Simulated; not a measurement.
Start from HgSe in the zinc blende structure (space group F-43m, No. 216; a = 6.0630 Å). Axes: x, y, z lie along the cube axes.

Method: DFT with LDA, PAW potentials and a 420 eV plane-wave cutoff, no SOC.

For the base:

* **Pressure**: 0.0 GPa
* **Shortest interatomic distance**: 2.625 Å
* **Band gap**: zero

Perturbation: the cell is compressed by 3.00 % along z with no lateral relaxation, atoms relaxed at fixed cell.

Problem. How does this affect the pressure, energy relative to the base and shortest interatomic distance?

Solution. The pressure (mean of the normal stresses, compression positive) goes from zero to 1.9 GPa; the energy rises by 5.5 meV/atom; and the shortest interatomic distance drops by 0.026 Å, from 2.625 Å to 2.599 Å.

Spin-orbit coupling, missing from the scalar runs, can matter with Hg. The cells carry an imposed strain or load. Whether these cells are dynamically stable was not tested. All final runs are without spin polarisation.
